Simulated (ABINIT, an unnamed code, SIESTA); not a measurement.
# One structure in several programs: VN (Fm-3m, 2 atoms in the cell)

Self-consistent single point.

```
VN
1.0
    0.00000     2.08515     2.08515
    2.08515     0.00000     2.08515
    2.08515     2.08515     0.00000
V N
1 1
Direct
  0.00000   0.00000   0.00000
  0.50000   0.50000   0.50000
```

Shared settings, as the unnamed code writes them: kpoints.mp_grid.grid = 11 11 11; scf.occupations.method = gaussian; scf.occupations.width = 0.2 eV. Potentials and cutoffs stand in the table.

```
code                                                                                                                       model  pressure (GPa)       cutoff
------  ------------------------------------------------------------------------------------------------------------------------  --------------  -----------
unnamed                                                                              LDA (PW92), default PAW files made with PBE          -28.52       420 eV
SIESTA  LDA PW92, numerical atomic orbitals TZP, PseudoDojo LDA standard norm-conserving potentials (rewritten from UPF to PSML)          -27.97  grid 300 Ry
ABINIT                                           LDA (PW92), norm-conserving pseudopotentials (PseudoDojo nc-sr-04 LDA standard)          -27.75      1143 eV
```

On the unnamed code's run: spin polarisation is off, so a magnetic state, if there is one, cannot be reached.

The spread over the programs that give each value: pressure within 0.77 GPa.

SIESTA uses small atom-centred bases, whose incompleteness enters pressures, forces and empty levels differently from a plane-wave cutoff. The unnamed code's pressure is given at a fixed set of plane waves, as the other plane-wave codes print theirs; with its correction for the finite basis it is -27.83 GPa (the shift of 0.69 GPa shows how far the cutoff is from converged).

The starting cell comes from a database of computed structures (which also holds hypothetical and non-ambient phases and stackings), without a prior relaxation at this level. Its lattice was rescaled by a random factor within 2.5 % of one.

Left out of this page: GPAW, Elk and FLEUR (not drawn, or without a comparable value).

Keys are those of the unnamed code.
